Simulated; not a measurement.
The parent structure is SiS₂ (space group Ibam, No. 72; a = 6.387 Å, b = 11.126 Å, c = 5.592 Å; made of chains).

The change: an isotropic linear strain of −2.71 %; the atoms relax in the strained cell.

Levels (PAW, earlier PAW set): PBE (420 eV, no spin-orbit coupling); r2SCAN (500 eV, no SOC); HSE06 (420 eV, no SOC); PBE+SOC (420 eV, with spin-orbit coupling).

One geometry, relaxed with PBE, under each level:

```csv
level,band gap,lowest conduction level above the VBM at special points,electron mass,pressure
PBE,3.00 eV,G₀ 3.05 eV; Λ₀ 3.05 eV; X 3.30 eV; S 3.44 eV,"1.1 mₑ along a, 1.3 mₑ along b, 0.66 mₑ along c (off the special points)",1.00 GPa
r2SCAN,3.40 eV,G₀ 3.45 eV; Λ₀ 3.45 eV; X 3.73 eV; S 3.87 eV,–,-0.44 GPa
HSE06,?,?,–,–
PBE+SOC,3.00 eV,G₀ 3.05 eV; Λ₀ 3.05 eV; X 3.30 eV; S 3.44 eV,"1.1 mₑ along a, 1.3 mₑ along b, 0.66 mₑ along c (off the special points)",1.00 GPa
```

### Question
Give the withheld HSE06 results.

### Answer

- HSE06, band gap: 4.12 eV
- HSE06, lowest conduction level above the VBM at special points: G₀ 4.17 eV; Λ₀ 4.17 eV; X 4.48 eV

Single points use the geometry relaxed with PBE. Their cutoffs differ, which shifts pressures a little. The hybrid gap comes from the SCF mesh plus the semilocal run's edge points and a few special points and is an upper bound. Differences between runs with and without spin-orbit coupling are approximate. Masses are band curvatures over ±0.01 Å⁻¹ around the edge. No phonon test of stability was made. No dispersion term is included, though the crystal is made of layers, chains or molecules, so its spacings can come out too wide.
